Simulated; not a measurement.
**CsPbCl3: response to strain**

Start from CsPbCl$_{3}$ in the cubic perovskite structure (space group Pm-3m, No. 221).

```xyz
5
Lattice="5.7356 0.0000 0.0000 0.0000 5.7356 0.0000 0.0000 0.0000 5.7356" Properties=species:S:1:pos:R:3 pbc="T T T"
Cs     0.0000     0.0000     0.0000
Pb     2.8678     2.8678     2.8678
Cl     2.8678     0.0000     2.8678
Cl     0.0000     2.8678     2.8678
Cl     2.8678     2.8678     0.0000
```

Cartesian axes are those of the cell as printed.

Strains are applied to the cell and any free atomic positions relax; under biaxial strain the out-of-plane vector relaxes too.

Calculations: PBE (PAW, scalar-relativistic without spin-orbit coupling).

| biaxial strain, plane normal [111], relaxed out of plane (%) | out-of-plane strain (%) |
|---|---|
| -2.5 | 3.31 |
| -2 | ? |
| -1.5 | 1.94 |
| -1 | 1.29 |
| -0.5 | 0.64 |
| 0 | 0.00 |

Fit ε⊥ = −νε + γε² (strains in %) to the rows shown and predict the withheld row.

Least squares on the printed values gives ν = 1.26 (the biaxial Poisson response) and γ = 0.025 (largest residual 0.01 %); this predicts 2.62 %, and the run gives 2.63 %, in agreement.

Stability against distortions was not tested. Many cubic perovskites are stable only at high temperature; tilts and polar distortions were not tested. This is not the structure that CsPbCl3 has at room temperature and ambient pressure.
